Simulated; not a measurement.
Start of a relaxation of monoclinic HfO2 with La and Ta, 48 sites, prepared with a machine-learned potential:

```xyz
48
Lattice="10.3230 0.0000 0.0000 0.0000 10.4240 0.0000 -0.8983 0.0000 5.2765" Properties=species:S:1:pos:R:3 pbc="T T T"
La     0.7250     2.4720     3.7929
Hf     0.7935     7.6064     3.7457
Hf     5.9682     2.3666     3.7012
Hf     5.9145     7.6373     3.7264
Hf     3.5247     2.8266     1.5639
Hf     3.4686     8.0803     1.5610
Ta     8.6109     2.8581     1.4578
Hf     8.6376     8.0155     1.5801
Hf     3.0773     5.0209     4.1920
Hf     3.0171    10.2483     4.1906
Hf     8.1682     5.0854     4.1904
Hf     8.1773    10.1423     4.2038
Hf     1.2317     0.1808     1.0848
Hf     1.3122     5.4817     1.1188
Hf     6.3831     0.2020     1.0911
Hf     6.3775     5.4581     1.1038
O     -0.4199     0.6501     4.4840
O     -0.3859     6.0632     4.4925
O      4.7854     0.8755     4.4725
O      4.7706     6.1358     4.4857
O      4.7544     4.2877     0.7802
O      4.6850     9.5233     0.7991
O      9.8673     4.2348     0.7747
O      9.7949     9.4770     0.8604
O      4.2578     3.4910     3.4536
O      4.2149     8.7416     3.4403
O      9.1375     3.5866     3.2613
O      9.3193     8.5998     3.4959
O     -0.1218     1.7194     1.6335
O      0.0174     6.8761     1.8708
O      5.2370     1.6928     1.8526
O      5.1793     6.9319     1.8497
O      1.5658     4.0396     5.2746
O      1.4421     9.0989     5.1627
O      6.6708     3.8733     5.1188
O      6.5816     9.0780     5.1675
O      2.8985     1.2810     0.2040
O      2.8273     6.6148     0.1505
O      7.9583     1.3827     0.1575
O      7.9837     6.5457     0.1514
O      2.4348     1.1897     2.6830
O      2.3800     6.5386     2.7970
O      7.5828     1.2782     2.7743
O      7.4782     6.4588     2.7806
O      2.0268     4.0708     2.4916
O      1.8443     9.1240     2.5180
O      6.9913     3.8828     2.3713
O      7.0470     9.1508     2.5231
```

Calculation: PBE (plane waves to 420 eV, PAW). Scalar-relativistic, without spin–orbit coupling; the runs are not spin-polarised. Its k-point mesh 2×2×4, Fermi–Dirac width 0.01 eV.

Held fixed: nothing of the cell; free forces relaxed under 0.03 eV/Å.

**Question.** What does it relax into, and how much energy is released?

**Answer.** The energy falls by 0.239 eV, and the end has space group P1.

```xyz
48
Lattice="10.3927 0.0318 0.0567 0.0321 10.4721 -0.0260 -0.8754 -0.0159 5.3145" Properties=species:S:1:pos:R:3 pbc="T T T"
La     0.7285     2.4817     3.8382
Hf     0.8388     7.6331     3.7789
Hf     6.0340     2.3836     3.7640
Hf     5.9961     7.6798     3.7877
Hf     3.5596     2.8488     1.5808
Hf     3.5379     8.1304     1.5695
Ta     8.7200     2.9248     1.4786
Hf     8.7284     8.0760     1.6063
Hf     3.1422     5.0329     4.2264
Hf     3.0884    10.3033     4.2207
Hf     8.2765     5.1321     4.2388
Hf     8.2936    10.2134     4.2491
Hf     1.2362     0.1803     1.1245
Hf     1.3547     5.5015     1.1375
Hf     6.4455     0.2282     1.1515
Hf     6.4306     5.4866     1.1346
O     -0.4063     0.6407     4.5365
O     -0.3557     6.0965     4.5462
O      4.8174     0.9144     4.5590
O      4.8332     6.1767     4.5554
O      4.8258     4.2994     0.7736
O      4.7712     9.5685     0.8002
O      9.9873     4.2370     0.7458
O      9.9037     9.5450     0.9008
O      4.3404     3.5401     3.4669
O      4.2978     8.7991     3.4596
O      9.2779     3.6918     3.2297
O      9.4370     8.6716     3.5381
O     -0.1257     1.7208     1.6520
O      0.0313     6.8783     1.8951
O      5.2540     1.6890     1.9159
O      5.2283     6.9537     1.9021
O      1.6342     4.0298     5.3249
O      1.5101     9.1319     5.2096
O      6.7885     3.8988     5.1697
O      6.6899     9.1333     5.2163
O      2.9009     1.3038     0.2337
O      2.8598     6.6499     0.1545
O      8.0147     1.4267     0.1978
O      8.0555     6.6057     0.1814
O      2.4419     1.2057     2.7372
O      2.4291     6.5574     2.8163
O      7.6363     1.2778     2.8333
O      7.5616     6.4974     2.8279
O      2.0601     4.0754     2.5298
O      1.8979     9.1700     2.5473
O      7.0471     3.8914     2.3872
O      7.1307     9.1972     2.5517
```
